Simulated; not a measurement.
Start of a relaxation of Pt-slab on Ti-slab (a run towards one local minimum of the spacing) (facing atoms over hollows or bridges; layers strained to one cell):

```yaml
crystal:
  lattice:
    - [2.87922, 0.00000, 0.00000]
    - [-1.43961, 2.49348, 0.00000]
    - [0.00000, 0.00000, 33.95700]
  atoms:
    - { symbol: Ti, position: [0.33333, 0.66667, 0.26504] }
    - { symbol: Ti, position: [0.66667, 0.33333, 0.33277] }
    - { symbol: Ti, position: [0.33333, 0.66667, 0.40051] }
    - { symbol: Ti, position: [0.66667, 0.33333, 0.46824] }
    - { symbol: Pt, position: [0.00000, 0.00000, 0.53450] }
    - { symbol: Pt, position: [0.33333, 0.66667, 0.60132] }
    - { symbol: Pt, position: [0.66667, 0.33333, 0.66814] }
    - { symbol: Pt, position: [0.00000, 0.00000, 0.73496] }
```

Computed with PBE+D3(BJ) (plane waves to 420 eV, PAW). Scalar-relativistic, without spin–orbit coupling; the runs are not spin-polarised. Its k-point mesh 18×18×1, Fermi–Dirac width 0.05 eV. A dipole correction is on.

Held fixed: the whole cell; x and y of atoms 7, 8 are held; free forces relaxed under 0.012 eV/Å.

### Question
What does it relax into, and how much energy is released?

### Answer
The energy falls by 0.190 eV, and the end has space group P3m1, which the start had and the run cannot lower; the largest move of an atom within the cell is 0.197 Å (Ti1).

```yaml
crystal:
  lattice:
    - [2.87922, 0.00000, 0.00000]
    - [-1.43961, 2.49348, 0.00000]
    - [0.00000, 0.00000, 33.95700]
  atoms:
    - { symbol: Ti, position: [0.33333, 0.66667, 0.27086] }
    - { symbol: Ti, position: [0.66667, 0.33333, 0.33470] }
    - { symbol: Ti, position: [0.33333, 0.66667, 0.40493] }
    - { symbol: Ti, position: [0.66667, 0.33333, 0.47051] }
    - { symbol: Pt, position: [0.00000, 0.00000, 0.53147] }
    - { symbol: Pt, position: [0.33333, 0.66667, 0.59965] }
    - { symbol: Pt, position: [0.66667, 0.33333, 0.66411] }
    - { symbol: Pt, position: [0.00000, 0.00000, 0.72925] }
```
